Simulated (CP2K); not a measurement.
A series of runs on a sheet of ZrSe₂ (3 atoms in the cell)

```xyz
3
Lattice="3.8126 0.0000 0.0000 -1.9063 3.3018 0.0000 0.0000 0.0000 17.0999" Properties=species:S:1:pos:R:3 pbc="T T T"
Zr    -0.0090    -0.0652     8.5198
Se     0.0503     2.2100    10.1297
Se     1.8650     1.1570     7.0003
```

Base run A: CP2K with PBE, GPW, DZVP-MOLOPT-SR-GTH basis, GTH-PBE potentials (GTH_POTENTIALS), self-consistent single point.

Its settings: CUTOFF = 500 Ry; REL_CUTOFF = 50 Ry; SMEAR/METHOD = FERMI_DIRAC; ELECTRONIC_TEMPERATURE = 1160.45 K; KPOINTS/SCHEME = MONKHORST-PACK 7 7 1; XC_FUNCTIONAL = PBE; Zr/BASIS_SET = DZVP-MOLOPT-SR-GTH-q12; Zr/POTENTIAL = GTH-PBE-q12; Se/BASIS_SET = DZVP-MOLOPT-SR-GTH-q6; Se/POTENTIAL = GTH-PBE-q6; METHOD = GPW; EPS_DEFAULT = 1e-11; NGRIDS = 5; SCF_GUESS = ATOMIC; EPS_SCF = 1e-06; MAX_SCF = 100; ADDED_MOS = 5; MIXING/METHOD = BROYDEN_MIXING; MIXING/ALPHA = 0.2; MIXING/NBUFFER = 8.

The starting cell was generated: these elements placed on a structure prototype, without a prior relaxation; it need not be a known phase or ordering of this composition. Its atoms were displaced at random. Values carry the incompleteness of an atom-centred basis. The 7×7×1 mesh does not contain the M point, where a 1T sheet of ZrSe₂ has its conduction-band minimum, so the gaps on the mesh lie above each functional's true band gap.

A dash stands where there is no value to compare (another energy zero or no entropy term, no result, no spin, no clean gap, or a mesh too coarse for one). Total energies depend on the potentials, the functional and any Hubbard or dispersion term, so they are compared only between runs that share all of them.

Runs:
- B: XC_FUNCTIONAL: PBE → PADE; Zr/POTENTIAL: GTH-PBE-q12 → GTH-PADE-q12; Se/POTENTIAL: GTH-PBE-q6 → GTH-PADE-q6 [LDA (Pade form)]
- C: XC_FUNCTIONAL: PBE → PBE:PBESOL [PBEsol]
- D: XC_FUNCTIONAL: PBE → GGA_X_RPBE + GGA_C_PBE [RPBE]
- E: XC_FUNCTIONAL: PBE → PBE:REVPBE [revPBE]
- F: XC_FUNCTIONAL: PBE → BLYP; Zr/POTENTIAL: GTH-PBE-q12 → GTH-BLYP-q12; Se/POTENTIAL: GTH-PBE-q6 → GTH-BLYP-q6 [BLYP]
- G: CUTOFF: 500 Ry → 800 Ry; XC_FUNCTIONAL: PBE → MGGA_X_R2SCAN + MGGA_C_R2SCAN [r2SCAN]
- H: XC_FUNCTIONAL: PBE → GGA_X_WC + GGA_C_PBE [Wu-Cohen GGA]
- I: XC_FUNCTIONAL: PBE → GGA_X_PW91 + GGA_C_PW91 [PW91]
- J: XC_FUNCTIONAL: PBE → GGA_X_RPW86 + PW92; NON_LOCAL/TYPE: default → LMKLL; NON_LOCAL/CUTOFF: default → 100 Ry [vdW-DF2]
- K: XC_FUNCTIONAL: PBE → GGA_X_LV_RPW86 + PW92; NON_LOCAL/TYPE: default → DRSLL; NON_LOCAL/CUTOFF: default → 100 Ry [vdW-DF-cx]

```
run  largest force (eV/Å)  gap on the mesh (eV)
---  --------------------  --------------------
A                   0.764                 0.664
B                   0.701                     –
C                   0.752                     –
D                   0.841                 0.718
E                   0.815                 0.703
F                   0.955            (withheld)
G                   0.826            (withheld)
H                   0.753                     –
I                   0.757                 0.659
J                   1.044            (withheld)
K                   0.770                 0.645
```

### Question
Some entries are withheld; supply them.

### Answer

- F, gap on the mesh (eV): 0.711
- G, gap on the mesh (eV): 0.944
- J, gap on the mesh (eV): 0.759
